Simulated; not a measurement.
# Response to strain in Ta

Start from Ta in the bcc (W type) structure (space group Im-3m, No. 229; a = 3.3205 Å; relaxed with 0.1 eV smearing). Axes: x, y, z lie along the cube axes.

Strains are applied to the cell and any free atomic positions relax; under biaxial strain the out-of-plane vector relaxes too.

All numbers come from PBE, without spin-orbit coupling.

Notes on the quantities. pressure: mean of the normal stresses, compression positive; energy relative to the base: free energy F.

| variant | ratio −ε⊥/ε∥ | pressure | energy relative to the base |
|---|---|---|---|
| base | – | 0.0 GPa | 0 meV/atom |
| biaxial strain −3.00 %, plane normal [001], relaxed out of plane | 1.30 | 5.0 GPa | +25 meV/atom |
| biaxial strain −2.50 %, plane normal [001], relaxed out of plane | 1.28 | 4.1 GPa | +17 meV/atom |
| biaxial strain −1.50 %, plane normal [001], relaxed out of plane | 1.25 | 2.4 GPa | +6.1 meV/atom |
| biaxial strain −1.00 %, plane normal [001], relaxed out of plane | 1.24 | 1.6 GPa | +2.7 meV/atom |
| biaxial strain −0.50 %, plane normal [001], relaxed out of plane | – | 0.8 GPa | +0.7 meV/atom |
| biaxial strain +0.50 %, plane normal [001], relaxed out of plane | – | -0.7 GPa | +0.6 meV/atom |
| biaxial strain +1.00 %, plane normal [001], relaxed out of plane | 1.20 | -1.5 GPa | +2.5 meV/atom |
| biaxial strain +2.50 %, plane normal [001], relaxed out of plane | 1.21 | -3.3 GPa | +15 meV/atom |
| biaxial strain +3.00 %, plane normal [001], relaxed out of plane | 1.22 | -3.7 GPa | +21 meV/atom |

No phonon test of stability was made. All final runs are without spin polarisation.
